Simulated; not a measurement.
Antifluorite Li₂S was calculated with LDA (plane waves, PAW).

Numerical settings: plane-wave cutoff 520 eV, 10×10×10 k mesh, scalar-relativistic PAW data made under PBE.

Computed at the level's own relaxed cell.

What does this level give for the elastic constant C11, elastic constant C44, Young modulus, Poisson ratio, polycrystal shear modulus (Hill average) and elastic constant C12?


* **elastic constant C11**: 92.4 GPa
* **elastic constant C44**: 37.6 GPa
* **Young modulus**: 86.5 GPa
* **Poisson ratio**: 0.187
* **polycrystal shear modulus (Hill average)**: 36.4 GPa
* **elastic constant C12**: 23.0 GPa

Elastic constants are with the ions relaxed.

Computing time: roughly 80 core-seconds.
